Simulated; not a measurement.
Start of a relaxation of Ga2O3-ML on Ga2O3-ML (Ga2O3-ML a predicted or substrate-bound sheet, here free):

```xyz
10
Lattice="3.0651 0.0000 0.0000 -1.5326 2.6545 0.0000 0.0000 0.0000 30.7520" Properties=species:S:1:pos:R:3 pbc="T T T"
O      0.0000     1.7696     9.0000
Ga     1.5326     0.8848     9.7468
O      1.5326     0.8848    11.5704
Ga     0.0000     0.0000    12.8430
O      0.0000     1.7696    13.8262
O      0.0000     0.0000    21.7524
Ga     1.5326     0.8848    21.0056
O      1.5326     0.8848    19.1820
Ga     0.0000     1.7696    17.9094
O      0.0000     0.0000    16.9262
```

Computed with PBE+D3(BJ) (plane waves to 420 eV, PAW). No spin–orbit coupling. Its k-point mesh 12×12×1, Fermi–Dirac width 0.01 eV. A dipole correction is on.

Held fixed: the whole cell; free forces relaxed under 0.012 eV/Å.

Problem. What does it relax into, and how much energy is released?

Solution. The energy falls by 0.898 eV, and the end has space group P-3m1, which the start had and the run cannot lower; the largest move of an atom within the cell is 0.627 Å (O1).

```xyz
10
Lattice="3.0651 0.0000 0.0000 -1.5326 2.6545 0.0000 0.0000 0.0000 30.7520" Properties=species:S:1:pos:R:3 pbc="T T T"
O      0.0000     1.7697     9.6274
Ga     1.5326     0.8848    10.3232
O      1.5326     0.8848    12.1193
Ga     0.0000     0.0000    13.4203
O      0.0000     1.7697    14.1351
O      0.0000     0.0000    21.1250
Ga     1.5326     0.8848    20.4292
O      1.5326     0.8848    18.6331
Ga     0.0000     1.7697    17.3321
O      0.0000     0.0000    16.6173
```
